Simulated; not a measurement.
Base system: MgO in the rock salt structure (space group Fm-3m, No. 225; a = 4.254 Å).

Calculations: PBE, PAW, 420 eV (no spin-orbit coupling).

Before the change:

* **Gap between the host's bands**: 4.46 eV

The change: electron doping at 7.0×10^21 cm⁻³ (0.135 per cell), with a uniform compensating background at fixed cell and a 300 K Fermi–Dirac width.

Task: Estimate the effect on the Fermi level from band edge and gap between the host's bands.

Result: The Fermi level relative to the doped band's edge (positive inside the band; to 0.05 eV) comes out as +2.40 eV; the gap between the host's bands drops by 0.16 eV (4.46 eV → 4.30 eV).

Carriers are added with a uniform compensating background; total energy and stress of such cells depend on the potential's zero and are not compared; many-body gap narrowing is missing at this level. Gaps are Kohn–Sham eigenvalue differences; semilocal functionals usually give less than the measured gap. Whether these cells are dynamically stable was not tested.
